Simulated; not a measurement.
A structure of InSe on MgO(111):OH-slab (the planes next to the gap being H below and Se above; layers strained to one cell) off equilibrium:

```xyz
79
Lattice="8.0500 0.0000 0.0000 -4.0250 6.9715 0.0000 0.0000 0.0000 35.1550" Properties=species:S:1:pos:R:3 pbc="T T T"
H      0.5750     1.6599     9.0000
H      0.0000     4.6476     9.0000
H      3.4500     0.6640     9.0000
H      2.8750     3.6517     9.0000
H      2.3000     6.6395     9.0000
H      5.7500     2.6558     9.0000
H     -2.8750     5.6436     9.0000
O      0.5750     1.6599     9.9700
O      0.0000     4.6476     9.9700
O      3.4500     0.6640     9.9700
O      2.8750     3.6517     9.9700
O      2.3000     6.6395     9.9700
O      5.7500     2.6558     9.9700
O     -2.8750     5.6436     9.9700
Mg     1.7250     0.3320    11.1925
Mg     1.1500     3.3197    11.1925
Mg     0.5750     6.3075    11.1925
Mg     4.0250     2.3238    11.1925
Mg     3.4500     5.3116    11.1925
Mg     6.9000     1.3279    11.1925
Mg    -1.7250     4.3157    11.1925
O      0.0000     0.0000    12.4149
O     -0.5750     2.9878    12.4149
O     -1.1500     5.9756    12.4149
O      2.3000     1.9919    12.4149
O      1.7250     4.9796    12.4149
O      5.1750     0.9959    12.4149
O      4.6000     3.9837    12.4149
Mg     0.5750     1.6599    13.6374
Mg     0.0000     4.6476    13.6374
Mg     3.4500     0.6640    13.6374
Mg     2.8750     3.6517    13.6374
Mg     2.3000     6.6395    13.6374
Mg     5.7500     2.6558    13.6374
Mg    -2.8750     5.6436    13.6374
O      1.7250     0.3320    14.8599
O      1.1500     3.3197    14.8599
O      0.5750     6.3075    14.8599
O      4.0250     2.3238    14.8599
O      3.4500     5.3116    14.8599
O      6.9000     1.3279    14.8599
O     -1.7250     4.3157    14.8599
Mg     0.0000     0.0000    16.0823
Mg    -0.5750     2.9878    16.0823
Mg    -1.1500     5.9756    16.0823
Mg     2.3000     1.9919    16.0823
Mg     1.7250     4.9796    16.0823
Mg     5.1750     0.9959    16.0823
Mg     4.6000     3.9837    16.0823
O      0.5750     1.6599    17.3048
O      0.0000     4.6476    17.3048
O      3.4500     0.6640    17.3048
O      2.8750     3.6517    17.3048
O      2.3000     6.6395    17.3048
O      5.7500     2.6558    17.3048
O     -2.8750     5.6436    17.3048
H      0.5750     1.6599    18.2748
H      0.0000     4.6476    18.2748
H      3.4500     0.6640    18.2748
H      2.8750     3.6517    18.2748
H      2.3000     6.6395    18.2748
H      5.7500     2.6558    18.2748
H     -2.8750     5.6436    18.2748
Se     6.0375     1.1619    20.7748
Se     4.0250     4.6476    20.7748
Se     2.0125     1.1619    20.7748
Se     0.0000     4.6476    20.7748
In     0.0000     0.0000    22.0548
In    -2.0125     3.4857    22.0548
In     4.0250     0.0000    22.0548
In     2.0125     3.4857    22.0548
In     0.0000     0.0000    24.8748
In    -2.0125     3.4857    24.8748
In     4.0250     0.0000    24.8748
In     2.0125     3.4857    24.8748
Se     6.0375     1.1619    26.1548
Se     4.0250     4.6476    26.1548
Se     2.0125     1.1619    26.1548
Se     0.0000     4.6476    26.1548
```

Calculation: PBE+D3(BJ) (plane waves to 420 eV, PAW). Scalar-relativistic, without spin–orbit coupling. Its k-point mesh 4×4×1, Fermi–Dirac width 0.01 eV. A dipole correction is on.

Task: What forces act on the atoms (eV/Å, in the order given)?

Result: 
```json
[
 {"atom": "H1", "Fx": "0.000", "Fy": "0.000", "Fz": "0.579"},
 {"atom": "H2", "Fx": "0.000", "Fy": "0.000", "Fz": "0.579"},
 {"atom": "H3", "Fx": "0.000", "Fy": "0.000", "Fz": "0.579"},
 {"atom": "H4", "Fx": "0.000", "Fy": "0.000", "Fz": "0.579"},
 {"atom": "H5", "Fx": "0.000", "Fy": "0.000", "Fz": "0.579"},
 {"atom": "H6", "Fx": "0.000", "Fy": "0.000", "Fz": "0.579"},
 {"atom": "H7", "Fx": "0.000", "Fy": "0.000", "Fz": "0.579"},
 {"atom": "O8", "Fx": "0.000", "Fy": "0.000", "Fz": "1.233"},
 {"atom": "O9", "Fx": "0.000", "Fy": "0.000", "Fz": "1.233"},
 {"atom": "O10", "Fx": "0.000", "Fy": "0.000", "Fz": "1.233"},
 {"atom": "O11", "Fx": "0.000", "Fy": "0.000", "Fz": "1.233"},
 {"atom": "O12", "Fx": "0.000", "Fy": "0.000", "Fz": "1.233"},
 {"atom": "O13", "Fx": "0.000", "Fy": "0.000", "Fz": "1.233"},
 {"atom": "O14", "Fx": "0.000", "Fy": "0.000", "Fz": "1.233"},
 {"atom": "Mg15", "Fx": "0.000", "Fy": "0.000", "Fz": "-1.649"},
 {"atom": "Mg16", "Fx": "0.000", "Fy": "0.000", "Fz": "-1.649"},
 {"atom": "Mg17", "Fx": "0.000", "Fy": "0.000", "Fz": "-1.649"},
 {"atom": "Mg18", "Fx": "0.000", "Fy": "0.000", "Fz": "-1.649"},
 {"atom": "Mg19", "Fx": "0.000", "Fy": "0.000", "Fz": "-1.649"},
 {"atom": "Mg20", "Fx": "0.000", "Fy": "0.000", "Fz": "-1.649"},
 {"atom": "Mg21", "Fx": "0.000", "Fy": "0.000", "Fz": "-1.649"},
 {"atom": "O22", "Fx": "0.000", "Fy": "0.000", "Fz": "-0.023"},
 {"atom": "O23", "Fx": "0.000", "Fy": "-0.001", "Fz": "-0.024"},
 {"atom": "O24", "Fx": "0.000", "Fy": "0.000", "Fz": "-0.024"},
 {"atom": "O25", "Fx": "0.000", "Fy": "0.000", "Fz": "-0.023"},
 {"atom": "O26", "Fx": "0.001", "Fy": "0.000", "Fz": "-0.024"},
 {"atom": "O27", "Fx": "0.000", "Fy": "0.001", "Fz": "-0.023"},
 {"atom": "O28", "Fx": "-0.001", "Fy": "0.000", "Fz": "-0.023"},
 {"atom": "Mg29", "Fx": "0.001", "Fy": "0.002", "Fz": "0.008"},
 {"atom": "Mg30", "Fx": "0.000", "Fy": "0.000", "Fz": "0.011"},
 {"atom": "Mg31", "Fx": "0.001", "Fy": "-0.001", "Fz": "0.007"},
 {"atom": "Mg32", "Fx": "-0.002", "Fy": "0.000", "Fz": "0.007"},
 {"atom": "Mg33", "Fx": "-0.002", "Fy": "0.000", "Fz": "0.008"},
 {"atom": "Mg34", "Fx": "0.001", "Fy": "0.002", "Fz": "0.007"},
 {"atom": "Mg35", "Fx": "0.001", "Fy": "-0.001", "Fz": "0.008"},
 {"atom": "O36", "Fx": "-0.001", "Fy": "0.001", "Fz": "0.026"},
 {"atom": "O37", "Fx": "0.005", "Fy": "-0.005", "Fz": "0.018"},
 {"atom": "O38", "Fx": "0.002", "Fy": "0.007", "Fz": "0.018"},
 {"atom": "O39", "Fx": "0.000", "Fy": "0.000", "Fz": "0.027"},
 {"atom": "O40", "Fx": "0.001", "Fy": "0.000", "Fz": "0.026"},
 {"atom": "O41", "Fx": "-0.001", "Fy": "-0.001", "Fz": "0.026"},
 {"atom": "O42", "Fx": "-0.007", "Fy": "-0.001", "Fz": "0.018"},
 {"atom": "Mg43", "Fx": "0.000", "Fy": "0.000", "Fz": "1.683"},
 {"atom": "Mg44", "Fx": "0.007", "Fy": "0.019", "Fz": "1.690"},
 {"atom": "Mg45", "Fx": "0.013", "Fy": "-0.016", "Fz": "1.690"},
 {"atom": "Mg46", "Fx": "-0.003", "Fy": "0.002", "Fz": "1.683"},
 {"atom": "Mg47", "Fx": "-0.020", "Fy": "-0.004", "Fz": "1.690"},
 {"atom": "Mg48", "Fx": "0.000", "Fy": "-0.003", "Fz": "1.683"},
 {"atom": "Mg49", "Fx": "0.003", "Fy": "0.001", "Fz": "1.683"},
 {"atom": "O50", "Fx": "-0.019", "Fy": "0.001", "Fz": "-1.258"},
 {"atom": "O51", "Fx": "0.000", "Fy": "0.000", "Fz": "-1.411"},
 {"atom": "O52", "Fx": "0.020", "Fy": "-0.003", "Fz": "-1.257"},
 {"atom": "O53", "Fx": "-0.012", "Fy": "-0.016", "Fz": "-1.257"},
 {"atom": "O54", "Fx": "0.008", "Fy": "-0.017", "Fz": "-1.258"},
 {"atom": "O55", "Fx": "-0.007", "Fy": "0.019", "Fz": "-1.257"},
 {"atom": "O56", "Fx": "0.010", "Fy": "0.016", "Fz": "-1.258"},
 {"atom": "H57", "Fx": "0.014", "Fy": "-0.002", "Fz": "-0.543"},
 {"atom": "H58", "Fx": "0.000", "Fy": "0.000", "Fz": "-0.509"},
 {"atom": "H59", "Fx": "-0.017", "Fy": "0.008", "Fz": "-0.547"},
 {"atom": "H60", "Fx": "0.016", "Fy": "0.011", "Fz": "-0.547"},
 {"atom": "H61", "Fx": "-0.005", "Fy": "0.013", "Fz": "-0.543"},
 {"atom": "H62", "Fx": "0.001", "Fy": "-0.019", "Fz": "-0.547"},
 {"atom": "H63", "Fx": "-0.009", "Fy": "-0.011", "Fz": "-0.543"},
 {"atom": "Se64", "Fx": "-0.004", "Fy": "-0.006", "Fz": "-0.164"},
 {"atom": "Se65", "Fx": "0.007", "Fy": "-0.001", "Fz": "-0.164"},
 {"atom": "Se66", "Fx": "-0.003", "Fy": "0.006", "Fz": "-0.164"},
 {"atom": "Se67", "Fx": "0.000", "Fy": "0.000", "Fz": "-0.053"},
 {"atom": "In68", "Fx": "0.000", "Fy": "0.000", "Fz": "0.203"},
 {"atom": "In69", "Fx": "-0.004", "Fy": "0.003", "Fz": "0.200"},
 {"atom": "In70", "Fx": "0.005", "Fy": "0.002", "Fz": "0.200"},
 {"atom": "In71", "Fx": "-0.001", "Fy": "-0.005", "Fz": "0.200"},
 {"atom": "In72", "Fx": "0.000", "Fy": "0.000", "Fz": "-0.230"},
 {"atom": "In73", "Fx": "0.002", "Fy": "0.000", "Fz": "-0.227"},
 {"atom": "In74", "Fx": "-0.001", "Fy": "-0.001", "Fz": "-0.227"},
 {"atom": "In75", "Fx": "-0.001", "Fy": "0.001", "Fz": "-0.227"},
 {"atom": "Se76", "Fx": "-0.001", "Fy": "0.000", "Fz": "0.100"},
 {"atom": "Se77", "Fx": "0.000", "Fy": "-0.001", "Fz": "0.100"},
 {"atom": "Se78", "Fx": "0.001", "Fy": "0.001", "Fz": "0.100"},
 {"atom": "Se79", "Fx": "0.000", "Fy": "0.000", "Fz": "0.101"}
]
```
